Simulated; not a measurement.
Start of a relaxation of Ga(As,Sb) alloy cell Ga8AsSb7 (zinc blende start), prepared with a machine-learned potential:

```xyz
16
Lattice="-0.0041 6.1536 6.1531 6.1535 -0.0040 6.1530 6.1542 6.1542 -0.0047" Properties=species:S:1:pos:R:3 pbc="T T T"
Ga     0.0778    -0.0549    -0.0640
Ga     3.0824     3.0792     0.0082
Ga     3.0712    -0.0096     3.0693
Ga     6.1430     3.0587     3.0560
Ga     0.0686     3.1578     3.1559
Ga     3.0201     6.0967     3.1382
Ga     3.0158     3.1351     6.0809
Ga     6.1401     6.1472     6.1527
Sb     1.5160     1.5495     1.5465
Sb     4.6195     4.6366     1.5251
Sb     4.6132     1.5235     4.6242
Sb     7.6849     4.6069     4.6136
As     1.5515     4.6282     4.6204
Sb     4.6196     7.7014     4.5908
Sb     4.6068     4.5804     7.6908
Sb     7.7068     7.6833     7.6809
```

The numbers are results of PBE (plane waves to 420 eV, PAW), not measurements. Spin–orbit coupling is left out. Its k-point mesh 4×4×4, Fermi–Dirac width 0.01 eV.

Held fixed: nothing of the cell; free forces relaxed under 0.03 eV/Å.

Problem. What does it relax into, and how much energy is released?

Solution. The energy falls by 0.019 eV, and the end is cubic to within the small scatter left in cell and positions, with the As at the centre of a regular tetrahedron of Ga.

```xyz
16
Lattice="0.0005 6.1580 6.1580 6.1583 0.0004 6.1580 6.1580 6.1578 0.0008" Properties=species:S:1:pos:R:3 pbc="T T T"
Ga     0.0586    -0.0545    -0.0569
Ga     3.0830     3.0768     0.0029
Ga     3.0817     0.0016     3.0750
Ga     6.1555     3.0746     3.0738
Ga     0.0588     3.1373     3.1359
Ga     3.0261     6.1036     3.1339
Ga     3.0252     3.1345     6.1002
Ga     6.1555     6.1601     6.1602
Sb     1.5400     1.5408     1.5398
Sb     4.6204     4.6200     1.5382
Sb     4.6194     1.5382     4.6171
Sb     7.6970     4.6169     4.6176
As     1.5425     4.6199     4.6181
Sb     4.6205     7.6987     4.6178
Sb     4.6195     4.6170     7.6970
Sb     7.6997     7.6966     7.6956
```
